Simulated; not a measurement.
Base system: BeS in the zinc blende structure (space group F-43m, No. 216; a = 4.876 Å). Axes: x, y, z lie along the cube axes.

Computed with PBE (PAW, spin-orbit coupling left out).

Strains are applied to the cell and any free atomic positions relax.

One change was made to it. Results:

| quantity | base | after |
|---|---|---|
| pressure (mean of the normal stresses, compression positive) | 0.01 GPa | 0.01 GPa |
| shortest interatomic distance | 2.111 Å | 2.108 Å |

Problem. Name the change that was made.
(A) isotropic strain −2.31 %
(B) tensor shear ε_xz = +0.36 %
(C) isotropic strain +2.97 %

Solution. B, tensor shear ε_xz = +0.36 %. For comparison, the pressure in the other runs: isotropic strain +2.97 % gives -6.90 GPa; isotropic strain −2.31 % gives 7.45 GPa.

Whether these cells are dynamically stable was not tested.
